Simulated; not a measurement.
Base system: Mg₂Sn (space group Fm-3m, No. 225; a = 6.7614 Å).

It is then changed as follows: cell and atoms relaxed at a pressure of 15 GPa.

Calculations: r2SCAN, without spin-orbit coupling.

Base, band edges from the VBM (valence, conduction): X -2.20, 0.20; W -2.78, 2.95; L -0.87, 1.14; Γ 0.00, 2.01; K -1.86, 0.69; U -1.86, 0.69 eV.

### Question
Give the band edges at the high-symmetry points of the new zone, measured from its valence-band maximum.

### Answer
```json
[
 {"point": "Γ", "valence edge (eV)": "0.00", "conduction edge (eV)": "2.81"},
 {"point": "X", "valence edge (eV)": "-2.57", "conduction edge (eV)": "0.18"},
 {"point": "U", "valence edge (eV)": "-2.17", "conduction edge (eV)": "0.79"},
 {"point": "K", "valence edge (eV)": "-2.17", "conduction edge (eV)": "0.79"},
 {"point": "L", "valence edge (eV)": "-0.98", "conduction edge (eV)": "2.08"},
 {"point": "W", "valence edge (eV)": "-3.34", "conduction edge (eV)": "3.07"}
]
```

The gap is 0.18 eV, indirect, Γ → X.

Load acts through the strain it causes; cell and atoms are relaxed under it. No phonon test of stability was made. Competing high-pressure phases were not computed.
